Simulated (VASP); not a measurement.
**YN: energy against strain**

YN (rock salt, Fm-3m, 14.750 Å³/atom and stress up to 0.16 GPa in the relaxed cell, cube axes along x, y and z) under an equal strain ε along x and y, with z held. PBE in VASP (plane waves, PAW), 600 eV, 12×12×12 Γ-centred mesh, Gaussian smearing 0.05 eV; ions are relaxed, or left where forces stay under 0.02 eV/Å, within the symmetry of each cell.

Here s stands for strain and y for E less E0.

| strain (%) | E less E0 (meV/atom) |
|---|---|
| -3.00 | ? |
| -1.50 | 8.68 |
| -1.00 | 3.79 |
| -0.50 | 0.93 |
| 0.00 | 0.00 |
| 0.50 | 0.89 |
| 1.00 | 3.51 |
| 1.50 | 7.74 |

Using a parabola, estimate the missing y at s = -3.00 from the other rows, showing the fit.

Least squares gives y = -0.001 - 0.2443·s + 3.6495·s². Residuals (row less fit): 0.103, -0.103, -0.104, 0.001, 0.101, 0.106, -0.104; standard error 0.127 (degrees of freedom: 4). Twice the quadratic coefficient over the volume, 2 × 3.6495 meV × 10⁴ × 0.1602 / 14.750 Å³, is the elastic constants 2(C11 + C12) = 793 ± 12 GPa (± standard error of the fit, which holds the terms cut off). At the withheld row, y = -0.001 - 0.2443 × (-3.0) + 3.6495 × (-3.0)² = 33.577 meV/atom. The calculation gives 36.71 meV/atom, 3.133 meV/atom above the prediction (8.5 % of the range of y in the table). The row lies outside the fitted rows, so this is an extrapolation. From the scatter of the fitted rows alone, a prediction at this place has a standard error of 0.484 meV/atom, so the miss is 6.5 times that.

A polynomial of degree 3 through the 12 other runs of the series gives 36.61 there, so most of the miss is curvature that the fit leaves out. This level leaves no gap over 0.05 eV at strain -3.00 %. Rows are the converged runs of the series near zero and its far end, less any whose ions stayed unrelaxed beside relaxed ones; series whose fitted rows scatter by over a few per cent of the range, as at a crossing or softening among them, aren't shown in this form. Most that stay on the fit to the last digits aren't either.
